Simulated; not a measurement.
**Band gap of CsPbBr3 (Pnma, No. 62, 20 atoms in the cell; the non-perovskite NH4CdCl3-type structure with chains of edge-sharing octahedra, not the orthorhombic perovskite of the same space group; start mp-567681) at several levels of theory**

No measured value is used here.

```
level (code)           value (eV)  cell (Å³/atom)
---------------------  ----------  --------------
LDA                 2.64           34.19
PBEsol              2.76           36.70
r²SCAN                 ?           38.47
r²SCAN+rVV10        3.25           36.86
```

Question: What belongs in the gaps?

Answer: 
- r²SCAN, value (eV): 3.29

Computed values are for a static lattice. Spin–orbit coupling is included only where a level's name says +SOC; with heavier elements it mostly lowers gaps and can invert bands.  Each level is taken at its own relaxed cell. Cutoffs differ between the levels. The program's density-functional and Hartree–Fock values are scalar-relativistic unless marked +SOC, with PAW data made under PBE.

A start named mp-… is a Materials Project structure, which need not be a measured phase.
